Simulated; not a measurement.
The (0001) surface of MgB2 in its 1x1 cell (cut with top plane Mg, bottom plane 2 B), outermost plane spacing 1.76 Å in the ideal cut

The numbers are results of r2SCAN, at the PBE geometry (plane waves to 500 eV, PAW), not measurements.

Model: 12-atom slab, B8Mg4, 12.3 Å thick at the start, 14x14x1 mesh, Fermi-Dirac 0.1 eV, dipole correction, single point; on the structure that PBE left under its start's symmetry; no spin, no spin-orbit, no U.

The surface energy (mean of two unlike faces) comes out as 136 meV/Å^2, the work function of the top face comes out as 4.27 eV and the cost is roughly 50 core-seconds.
